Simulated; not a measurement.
Input and output of a self-consistent single point for KZnF3 (P4mm, 5 atoms in the cell) (unnamed code).

Method: PBE (plane waves, PAW; the unnamed code).

The change in words: lattice scaled by 0.98; basis.ecutwfc: 420 eV → 250 eV. Reference geometry:
```
CELL_PARAMETERS angstrom
      4.06215     0.00000     0.00000
      0.00000     4.06215     0.00000
      0.00000     0.00000     4.06215
ATOMIC_POSITIONS crystal
  K  0.00000 0.00000 0.01231
  Zn 0.50000 0.50000 0.50000
  F  0.50000 0.00000 0.50000
  F  0.00000 0.50000 0.50000
  F  0.50000 0.50000 0.00000
```

Reference input (self-consistent single point, DFT, PBE, plane waves, default PAW files): basis.ecutwfc = 420 eV; kpoints.mp_grid.grid = 6 6 6; hamiltonian.xc = pbe; hamiltonian.pseudopotentials = {kind: paw} (the program's default PAW files); scf.occupations.method = fermi_dirac; scf.occupations.width = 0.01 eV. This run's input differs from it in these lines:

Unnamed-code input:
```diff
@@ -3,5 +3,5 @@
   lattice:
-    - [4.06215000, 0.00000000, 0.00000000]
-    - [0.00000000, 4.06215000, 0.00000000]
-    - [0.00000000, 0.00000000, 4.06215000]
+    - [3.98090700, 0.00000000, 0.00000000]
+    - [0.00000000, 3.98090700, 0.00000000]
+    - [0.00000000, 0.00000000, 3.98090700]
   atoms:
@@ -13,3 +13,3 @@
 basis:
-  ecutwfc: 420.0
+  ecutwfc: 250.0
 kpoints:
```

The program printed (abridged):

```
SCF iter   1: F=—  HF=-7277.166742 eV  |F-HF|=—  |Δ(HF+E_count)|=         —  Δρ=8.03e-2  dr2=1.14e0  ethr=1.77e-3  ⟨swp⟩=6.3  Hψ=5005  notcnv=0
all-band conjugate gradients solve this SCF's bands
preconditioner: auto → Resta (q_TF=auto, 2.549 Å⁻¹)
SCF iter   2: F=—  HF=-7276.678856 eV  |F-HF|=—  |Δ(HF+E_count)|=   4.88e-1  Δρ=2.43e-2  dr2=9.00e-2  ethr=1.77e-3  ⟨swp⟩=2.0  Hψ=2320  notcnv=0  defer=39
   [... lines left out ...]
SCF iter   5: F=—  HF=-7276.693122 eV  |F-HF|=—  |Δ(HF+E_count)|=   1.98e-4  Δρ=3.00e-4  dr2=3.77e-5  ethr=1.17e-6  ⟨swp⟩=2.0  Hψ=1705  notcnv=0  defer=40
SCF iter   6: F=—  HF=-7276.689523 eV  |F-HF|=—  |Δ(HF+E_count)|=   3.60e-3  Δρ=9.80e-5  dr2=3.26e-6  ethr=8.99e-8  ⟨swp⟩=2.0  Hψ=1904  notcnv=0  defer=40
SCF iter   7: F=—  HF=-7276.689523 eV  |F-HF|=—  |Δ(HF+E_count)|=   6.89e-7  Δρ=1.45e-5  dr2=2.85e-7  ethr=7.76e-9  ⟨swp⟩=2.0  Hψ=1510  notcnv=0  defer=40
SCF iter   8: F=-7276.689523 eV  HF=-7276.689523 eV  |F-HF|=9.23e-9  |Δ(HF+E_count)|=   8.39e-8  Δρ=4.71e-6  dr2=1.84e-8  ethr=2.38e-10  ⟨swp⟩=8.1  Hψ=3990  notcnv=0
SCF 1 converged in 8 iterations: F = -7276.689523 eV  dr2 = 1.84e-8
Free energy (F): -7276.689523 eV
Internal energy: -7276.689523 eV  (E = F + TS)
E sigma→0 (E₀):  -7276.689523 eV
Fermi energy:    6.741851 eV
--- Forces (eV/Å), atoms counted from 1 ---
  atom   1  K      0.00000000     0.00000000    -0.09759746
  atom   2  Zn     0.00000000     0.00000000     0.05050723
  atom   3  F     -0.00000000     0.00000000     0.01833547
  atom   4  F     -0.00000000     0.00000000     0.01833547
  atom   5  F     -0.00000000     0.00000000     0.01043680
--- Stress (GPa, compression-positive) ---
        7.015090       0.000000       0.000000
        0.000000       7.015090       0.000000
       -0.000000       0.000000       7.053328
  P = ⅓ Tr σ = 7.0278 GPa (70.278 kbar)
  The stress holds the Pulay correction. Without it, at fixed plane waves, as pw.x and ABINIT print it: P = -109.7901 GPa
```

The run converged in 8 iterations. Against the reference run the free energy goes up by 1.92 eV/atom, the pressure goes from 3.78 to 7.03 GPa, the largest force goes from 0.092 to 0.098 eV/Å and the gap on the mesh goes from 3.839 to 4.319 eV.

The starting cell has typed, rounded lattice constants, without a prior relaxation at this level. Its lattice was rescaled by up to half a per cent. One atom was moved a little off its site on purpose. For this run, on top of that: lattice scaled by 0.98. The unnamed code's pressure includes its estimate of the finite-basis (Pulay) stress. Without the estimate this run gives -109.79 GPa. The cutoff lies below the one recommended for these files.
